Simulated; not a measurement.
Model: Si(100) surface of dimers buckled in the p(2x2) pattern, one row of 4 dimers, 5 layers, bottom layer H-capped and fixed; cell 7.7 x 15.3 Å; about 6 Å thick over its heavy atoms, 24 atoms held; the lower dihydride is canted and the layers over it are shifted sideways by a few tenths of an Å, alike in all states. Level of theory: PBE-D3(BJ) (plane waves to 420 eV, PAW). k mesh 2 x 1 x 1. The slab states were run without spin polarisation. Results hold for this slab, coverage and mesh. Energies are static: no zero-point or thermal part. Relaxed states are local minima reached from one prepared geometry each.

Two relaxed structures of one slab. First:

```
atom    x (Å)   y (Å)  z (Å)
------  -----  ------  -----
Si(5)   1.057   6.433  6.368
Si(7)   4.688   6.327  6.436
Si(28)  1.754   8.322  7.588
Si(30)  4.154   8.310  7.599
Si(32)  1.062  10.202  6.352
Si(34)  4.684  10.285  6.427
Cl(a0)  0.934   8.301  9.512
H(a1)   4.615   8.295  9.026
```

Second:

| atom | x (Å) | y (Å) | z (Å) |
|---|---|---|---|
| Si(5) | 1.060 | 6.515 | 6.429 |
| Si(7) | 4.705 | 6.258 | 6.381 |
| Si(28) | 1.223 | 8.326 | 8.014 |
| Si(30) | 4.475 | 8.310 | 7.486 |
| Si(32) | 1.056 | 10.123 | 6.408 |
| Si(34) | 4.691 | 10.353 | 6.366 |
| Cl(a0) | -2.174 | 8.295 | 9.305 |
| H(a1) | 2.930 | 8.315 | 8.098 |

Which bonds form, break or change markedly between them, and what is the energy change?


```tsv
pair	first (Å)	second (Å)	change
Si(28)-Si(30)	2.40	3.29	breaks
Si(28)-Cl(a0)	2.09	3.63	breaks
Si(28)-H(a1)	3.20	1.71	forms
Si(30)-Cl(a0)	3.75	2.08	forms
```
H(a1) also stays bound to Si(30), by a longer bond than before, so that it bridges the two Si atoms of the opened dimer. Distances are to the nearest periodic image.

Energy change +1.13 eV.
